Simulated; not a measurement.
Consider a 16-atom cell of (Cu,Ag)2ZnSnS4 started in the kesterite structure, site fractions Cu 0.250, Ag 0.750, short-range order -0.33 among the nearest mixed sites of the first mixed sublattice (0 is random, a negative value favours unlike neighbours), space group P-4 at the end, an ordered arrangement that its symmetry holds. Its start:

```yaml
crystal:
  lattice:
    - [5.75191, 0.00000, 0.00000]
    - [0.00000, 5.75191, 0.00000]
    - [0.00000, 0.00000, 11.01943]
  atoms:
    - { symbol: Ag, position: [0.00000, 0.00000, 0.00714] }
    - { symbol: Ag, position: [0.50000, 0.50000, 0.49286] }
    - { symbol: Cu, position: [0.00000, 0.50000, 0.25000] }
    - { symbol: Ag, position: [0.50000, 0.00000, 0.75000] }
    - { symbol: Zn, position: [0.50000, 0.00000, 0.25000] }
    - { symbol: Zn, position: [0.00000, 0.50000, 0.75000] }
    - { symbol: Sn, position: [0.00000, 0.00000, 0.49224] }
    - { symbol: Sn, position: [0.50000, 0.50000, 0.00776] }
    - { symbol: S, position: [0.25340, 0.74067, 0.14047] }
    - { symbol: S, position: [0.76813, 0.25513, 0.62437] }
    - { symbol: S, position: [0.24067, 0.24660, 0.35953] }
    - { symbol: S, position: [0.75513, 0.73187, 0.87563] }
    - { symbol: S, position: [0.23187, 0.74487, 0.62437] }
    - { symbol: S, position: [0.74660, 0.25933, 0.14047] }
    - { symbol: S, position: [0.24487, 0.26813, 0.87563] }
    - { symbol: S, position: [0.75933, 0.75340, 0.35953] }
```

These are PBE (plane waves to 420 eV, PAW) values and carry that method's errors. Spin–orbit coupling is left out. Its k-point mesh 4×4×2, Fermi–Dirac width 0.01 eV.

### Question
Predict the alloy's volume, bond lengths and gap.

### Answer
The volume per atom is 22.77 Å³, the Ag–S bonds (within 1.22 times the sum of covalent radii) is 2.552 Å on average, from 2.540 to 2.560 (12) and the S–Zn bonds (within 1.22 times the sum of covalent radii) comes out as 2.375 Å on average, from 2.368 to 2.382 (8). The S–Sn bonds (within 1.22 times the sum of covalent radii) is 2.456 Å on average, from 2.449 to 2.462 (8) and the Cu–S bonds (within 1.22 times the sum of covalent radii) comes out as 2.350 Å on average, from 2.350 to 2.350 (4). The PBE gap over the mesh and listed points off it comes out as 0.29 eV.
